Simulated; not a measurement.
Defect: interstitial H in BeTe (F-43m), charge state +1. Level of theory: PBE, PAW (plane waves to 420 eV).

64-site cell at the relaxed PBE lattice, the Γ point alone, smearing 0.01 eV, spin-restricted, no finite-size correction. Static, classical nuclei. Spin-orbit coupling is left out. The charge state is imposed; whether it is stable for some Fermi level was not computed. Sites that were not tried may lie lower. The order of the sites in energy changes with the mesh.

Barriers: single points on a 2×2×2 k-point mesh shifted by half a step at the bands' geometries.

The step: several atoms move together, H the farthest. Atoms about the jump, Cartesian Å from the middle of the jump, before and after:

```json
[
 {"atom": "H1", "x0": "0.00", "y0": "0.67", "z0": "0.67", "x1": "0.00", "y1": "-0.67", "z1": "-0.67"},
 {"atom": "Be2", "x0": "-1.00", "y0": "-0.27", "z0": "-0.36", "x1": "-1.00", "y1": "0.36", "z1": "0.27"},
 {"atom": "Te3", "x0": "0.75", "y0": "-1.41", "z0": "-1.50", "x1": "0.97", "y1": "-1.61", "z1": "-1.69"},
 {"atom": "Te4", "x0": "0.97", "y0": "1.69", "z0": "1.61", "x1": "0.75", "y1": "1.50", "z1": "1.41"}
]
```

Task: Give the saddle-point geometry and the barrier.

Result: 
```
atom      x      y      z
----  -----  -----  -----
H1     0.65   0.03  -0.05
Be2   -0.87   0.04  -0.04
Te3    0.80  -1.41  -1.49
Te4    0.79   1.48   1.39
```
It lies 0.15 eV above the start and 0.15 eV above the end. The check of the saddle point's order was inconclusive, and it lies on a symmetry element of the cell, where a band can be held.
